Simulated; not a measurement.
Consider FeSi₂ (space group P4/mmm, No. 123; a = 2.677 Å, c = 5.106 Å; not spin-polarised; relaxed with 0.1 eV smearing). Axes: x, y, z lie along a, b, c of the conventional cell.

Computed with PBEsol, PAW, 420 eV (scalar-relativistic without spin-orbit coupling).

Base values:

```
Quantity                         Value
-----------------------------  -------
Pressure                       0.0 GPa
Shortest interatomic distance  2.331 Å
Band gap                          zero
```

It is then changed as follows: uniaxial strain ε_xx = −0.40 %, all other strain components held at zero, atoms relaxed at fixed cell.

### Question
How does this affect the energy relative to the base, pressure, shortest interatomic distance and band gap?

### Answer
The energy stays essentially unchanged; the pressure (mean of the normal stresses, compression positive) goes from zero to 0.7 GPa; the shortest interatomic distance is nearly the same (2.331 Å against 2.329 Å); the band gap remains zero.

No phonon test of stability was made. Starting moments died away, wholly or in part, for the base; another magnetic solution may exist. The final runs are not spin-polarised.
